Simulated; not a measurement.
Consider MgTe in the wurtzite structure (space group P6_3mc, No. 186; a = 4.608 Å, c = 7.501 Å).

Modification: cell and atoms relaxed at P = 0.3 GPa.

Levels (PAW): PBE (420 eV, scalar-relativistic without spin-orbit coupling); HSE06 (420 eV, no spin-orbit coupling); PBE+SOC (420 eV, noncollinear with spin-orbit coupling).

At the geometry relaxed with PBE, these levels gave the following band gaps, in shuffled order: (a) 3.26 eV, (b) 2.15 eV, (c) 2.41 eV.

Q: Match each gap to its level.

A: (a) HSE06; (b) PBE+SOC; (c) PBE.

Higher levels are single points at the geometry relaxed with the first level. The hybrid gap comes from the SCF mesh plus the semilocal run's edge points and a few special points and is an upper bound. The spin-orbit shifts are approximate. With Te present, leaving out spin-orbit coupling can shift gaps and masses markedly. Each relaxation kept the symmetry of its starting cell; stability was not tested.
